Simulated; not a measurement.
Consider a 64-atom cell of (Al,Ga)N started in the zinc blende structure, site fractions Al 0.875, Ga 0.125, short-range order -0.10 in the first shell of the mixed sites (0 is random, a negative value favours unlike neighbours), space group P1 at the end. Its start:

```
CELL_PARAMETERS angstrom
      8.83692     0.00000    -0.00001
      0.00000     8.83692     0.00000
     -0.00001     0.00000     8.83691
ATOMIC_POSITIONS crystal
  Al 0.49869 0.99927 0.00068
  Al 0.75083 0.25144 0.00081
  Ga 0.75029 0.00002 0.25004
  Al 0.00175 0.99999 0.00030
  Al 0.24913 0.25052 0.00088
  Al 0.49960 0.50075 0.00100
  Al 0.75012 0.74811 0.00014
  Al 0.25014 0.00072 0.24894
  Al 0.49918 0.25112 0.25030
  Al 0.74999 0.50001 0.24973
  Al 0.49878 0.99996 0.49881
  Al 0.75090 0.25206 0.49915
  Ga 0.75068 0.99926 0.75048
  Al 0.99996 0.50000 0.99996
  Al 0.24988 0.74991 0.00010
  Al 0.00089 0.25085 0.24945
  Al 0.24961 0.49926 0.24929
  Al 0.49986 0.74926 0.24867
  Al 0.00071 0.00076 0.50017
  Al 0.24914 0.24995 0.49918
  Al 0.50089 0.49998 0.49942
  Al 0.75011 0.74845 0.49990
  Al 0.24885 0.00002 0.75061
  Ga 0.49916 0.25079 0.75063
  Al 0.75097 0.50073 0.74984
  Al 0.00014 0.74878 0.24958
  Al 0.99954 0.49929 0.49960
  Ga 0.24986 0.74956 0.49987
  Al 0.00084 0.25110 0.74971
  Al 0.24941 0.49999 0.75113
  Al 0.49989 0.74876 0.75043
  Al 0.00012 0.74927 0.75130
  N  0.62179 0.12821 0.12209
  N  0.87547 0.37558 0.12574
  N  0.87832 0.12868 0.37755
  N  0.12510 0.12545 0.12534
  N  0.37462 0.37502 0.12470
  N  0.62537 0.62480 0.12534
  N  0.87785 0.87180 0.12151
  N  0.37444 0.12515 0.37446
  N  0.62540 0.37527 0.37445
  N  0.87493 0.62440 0.37459
  N  0.62538 0.12551 0.61904
  N  0.87485 0.37524 0.62534
  N  0.87845 0.12821 0.87809
  N  0.12534 0.62455 0.12480
  N  0.37449 0.87456 0.12558
  N  0.12496 0.37527 0.37462
  N  0.37768 0.62180 0.37143
  N  0.62195 0.87137 0.37756
  N  0.12534 0.12517 0.62533
  N  0.37157 0.37833 0.62183
  N  0.62509 0.62453 0.62534
  N  0.87845 0.87147 0.62196
  N  0.37125 0.12240 0.87824
  N  0.62803 0.37879 0.87779
  N  0.87510 0.62480 0.87509
  N  0.12243 0.87807 0.37144
  N  0.12181 0.62181 0.62805
  N  0.37754 0.87794 0.62850
  N  0.12520 0.37504 0.87552
  N  0.37460 0.62468 0.87523
  N  0.62222 0.87161 0.87854
  N  0.12507 0.87455 0.87482
```

The mixing enthalpy is taken against the end members in the zinc blende type (which need not be the stable form of AlN and GaN), relaxed in the same cell and mesh.

Method: PBE (plane waves to 420 eV, PAW). Scalar-relativistic, without spin–orbit coupling; PBE gaps are too small against experiment. Its k-point mesh 2×2×2 shifted by 0.5, 0.5, 0.5, Fermi–Dirac width 0.01 eV.

```tsv
end member	weight	volume per atom (Å³)	PBE gap (eV)
AlN	0.875	10.67	3.31
GaN	0.125	11.77	1.54
```

Question: Predict the alloy's volume, bond lengths, mixing enthalpy and gap.

Answer: 
```
Property                                                                                                Value
----------------------------------------------------------  -------------------------------------------------
volume per atom                                                                                      10.80 Å³
Al–N bonds                                                      1.907 Å on average, from 1.895 to 1.914 (112)
Ga–N bonds                                                       1.968 Å on average, from 1.961 to 1.971 (16)
mixing enthalpy per site of the mixed sublattice                                                        1 meV
departure of the mean lattice parameter from Vegard's line  under 0.15 %, inside the noise of the relaxations
PBE gap over the mesh and listed points off it                                                        3.33 eV
```
